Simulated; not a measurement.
# Worked example: self-consistent single point of Zr4Al3 (P6/mmm, 7 atoms in the cell) in the unnamed code

Method of the run: LDA (PW92), PAW files made with PBE (plane waves; the unnamed code).

Input:

Unnamed-code input:
```yaml
# Zr4Al3
crystal:
  lattice:
    - [5.46906700, 0.00000000, 0.00000000]
    - [-2.73453300, 4.73635100, 0.00000000]
    - [0.00000000, 0.00000000, 5.42910000]
  atoms:
    - { symbol: Zr, position: [0.00000000, 0.00000000, 0.26033000] }
    - { symbol: Zr, position: [0.00000000, 0.00000000, 0.73967000] }
    - { symbol: Zr, position: [0.33333300, 0.66666700, 0.50000000] }
    - { symbol: Zr, position: [0.66666700, 0.33333300, 0.50000000] }
    - { symbol: Al, position: [0.00000000, 0.50000000, 0.00000000] }
    - { symbol: Al, position: [0.50000000, 0.00000000, 0.00000000] }
    - { symbol: Al, position: [0.50000000, 0.50000000, 0.00000000] }
basis:
  ecutwfc: 420.0 eV
kpoints:
  mp_grid: { grid: [5, 5, 4] }
hamiltonian:
  xc: lda
  pseudopotentials: { paw: { folder: ./paw }, kind: paw }
scf:
  occupations: { method: fermi_dirac, width: 0.1 eV }
output:
  forces: true
  eigenvalues: true
  stress: true
```

Log, with long lists cut:

```
WARN the atoms were moved onto the symmetric positions of the space group found under crystal.symmetry.tolerance 1.0e-5 (fractional …
Pseudopotentials: kind: paw
Pseudopotential: Zr, paw, valence charge 12
Pseudopotential: Al, paw, valence charge 3
Crystal: 7 atoms, lattice volume = 140.632 Å³
Basis set: ecut = 420 eV, 2725 PW (Γ)
Bands: 36, of which v1, the nominal top of the filled ones, is band 29 counted from 1 (28 counted from 0)
Symmetry: 24 space group operations
Space group: P6/mmm (ITA 191), of the structure as read, at distance tolerance 5.2e-5 Å
k-points: 15 of 100
PAW frozen core: Zr, regenerated for the run's functional, and the local potential with it
PAW frozen core: Al, regenerated for the run's functional, and the local potential with it
Initial density: superposition of atomic densities (chi_scale 0.1, normalization cell, long waves kept (reshape's long-wave potential 0.00 eV rms))
Initial wavefunctions: pseudopotential atomic-orbital guess
Eigensolver: davidson
Functional: x = slater, c = lda
SCF iter   1: F=—  HF=-17852.906418 eV  |F-HF|=—  |Δ(HF+E_count)|=         —  Δρ=3.35e-2  dr2=4.27e0  ethr=3.10e-3  ⟨swp⟩=6.1  Hψ=2320  notcnv=0
all-band conjugate gradients solve this SCF's bands
preconditioner: auto → Kerker (q_TF=auto, 2.347 Å⁻¹)
SCF iter   2: F=—  HF=-17852.103454 eV  |F-HF|=—  |Δ(HF+E_count)|=   8.03e-1  Δρ=1.86e-2  dr2=1.01e0  ethr=3.10e-3  ⟨swp⟩=2.8  Hψ=918  notcnv=0
SCF iter   3: F=—  HF=-17851.789442 eV  |F-HF|=—  |Δ(HF+E_count)|=   3.14e-1  Δρ=6.27e-3  dr2=1.29e-1  ethr=1.77e-3  ⟨swp⟩=2.9  Hψ=872  notcnv=0
SCF iter   4: F=—  HF=-17851.748724 eV  |F-HF|=—  |Δ(HF+E_count)|=   4.07e-2  Δρ=1.18e-3  dr2=2.89e-3  ethr=2.27e-4  ⟨swp⟩=2.3  Hψ=882  notcnv=0
SCF iter   5: F=—  HF=-17851.748036 eV  |F-HF|=—  |Δ(HF+E_count)|=   6.89e-4  Δρ=2.93e-4  dr2=2.73e-4  ethr=5.08e-6  ⟨swp⟩=2.0  Hψ=921  notcnv=0
SCF iter   6: F=—  HF=-17851.747982 eV  |F-HF|=—  |Δ(HF+E_count)|=   5.36e-5  Δρ=5.26e-5  dr2=5.48e-6  ethr=4.78e-7  ⟨swp⟩=2.0  Hψ=727  notcnv=0
SCF iter   7: F=—  HF=-17851.747980 eV  |F-HF|=—  |Δ(HF+E_count)|=   2.25e-6  Δρ=1.06e-5  dr2=2.72e-7  ethr=9.61e-9  ⟨swp⟩=2.1  Hψ=735  notcnv=0
SCF iter   8: F=-17851.747980 eV  HF=-17851.747980 eV  |F-HF|=2.68e-9  |Δ(HF+E_count)|=   6.59e-8  Δρ=1.51e-6  dr2=4.27e-9  ethr=1.75e-10  ⟨swp⟩=6.3  Hψ=2021  notcnv=0
SCF 1 converged in 8 iterations: F = -17851.747980 eV  dr2 = 4.27e-9
SCF converged after 8 iterations
Free energy (F): -17851.747980 eV
Harris-Foulkes:  -17851.747980 eV  (|F-HF|=2.68e-9)
Internal energy: -17851.608383 eV  (E = F + TS)
E sigma→0 (E₀):  -17851.678181 eV
Entropy (-TS):   -0.139597 eV (-19.942 meV/atom)
Fermi energy:    11.407201 eV
--- Per-component energies (eV) ---
  E_band       = -431.111991
  E_kinetic    = 1331.790618
  E_local      = -3097.252348  (includes V_loc(G=0)·N_el)
  E_nonlocal   = 348.173690
  E_hartree    = 1102.399467
  E_xc         = -725.995732
  E_vxc        = -817.804388  (∫ρ·V_xc dr)
  E_paw        = -12771.509224  (= ΣΔE_a)
  E_vpaw       = -400.820642  (= ΣTr[D̂ρ^β])
  E_aug_tail   = -0.000108  (compensation charges beyond the density's cutoff)
  E_ewald      = -4040.863496
  E_core_change = 1.648750  (= ΣΔE_core)
  E_smearing   = -0.139597  (= −TS)
  E_closure    = 0.000000  (closes the sum)
  Σ components = -17851.747980   (vs F -17851.747980, Δ=0.00e0)
--- Forces (eV/Å), atoms counted from 1 ---
  atom   1  Zr     0.00000000     0.00000000     0.05419255
  atom   2  Zr    -0.00000000     0.00000000    -0.05419255
  atom   3  Zr     0.00000000     0.00000000     0.00000000
  atom   4  Zr    -0.00000000    -0.00000000     0.00000000
  atom   5  Al     0.00000000     0.00000000     0.00000000
  atom   6  Al     0.00000000     0.00000000     0.00000000
  atom   7  Al    -0.00000000     0.00000000     0.00000000
  max |Σ_I F_I| component: 6.94e-18 eV/Å
--- Stress (GPa, compression-positive) ---
       -6.781590      -0.000000       0.000000
        0.000000      -6.781590       0.000000
        0.000000       0.000000      -7.532209
  P = ⅓ Tr σ = -7.0318 GPa (-70.318 kbar)
  The stress holds the Pulay correction. Without it, at fixed plane waves, as pw.x and ABINIT print it: P = -7.0446 GPa
--- Band table (eV; the first three rows and the last of 15) ---
  k-point 0: bands = ["-37.1694", "-37.0840", "-36.7719", "-36.4604", "-15.8314", "-15.3642", "-15.3642", "-15.3331", "-15.2293", "-15.1076", "-15.1076", "-14.7793", "-14.7793", "-14.6169", "-14.6169", "-13.7444", "3.0096", "7.9635", "8.4521", [...]
  k-point 1: bands = ["-37.1691", "-37.0840", "-36.7354", "-36.4998", "-15.5814", "-15.3640", "-15.3640", "-15.3350", "-15.2301", "-15.0922", "-15.0922", "-14.7648", "-14.7648", "-14.6490", "-14.6490", "-14.0521", "3.2775", "7.4260", "8.1548", [...]
  k-point 2: bands = ["-37.1689", "-37.0840", "-36.6781", "-36.5598", "-15.3638", "-15.3638", "-15.3370", "-15.2308", "-15.1407", "-15.0761", "-15.0761", "-14.7210", "-14.7210", "-14.7111", "-14.7111", "-14.5494", "3.6271", "6.5677", "7.9477", [...]
  k-point 14: bands = ["-37.1341", "-37.1171", "-36.6803", "-36.5598", "-15.4491", "-15.3131", "-15.2880", "-15.2793", "-15.1577", "-15.0918", "-14.9370", "-14.7691", "-14.7505", "-14.7160", "-14.7037", "-14.5492", "4.8721", "5.3392", "6.8366", [...]
```

The run converged in 8 iterations.

The starting cell comes from a database of computed structures (which also holds hypothetical and non-ambient phases and stackings), without a prior relaxation at this level. Its lattice was rescaled by a random factor within 2.5 % of one. With a pressure of about -7 GPa the cell is away from its equilibrium volume at this level. The unnamed code's pressure includes its estimate of the finite-basis (Pulay) stress.
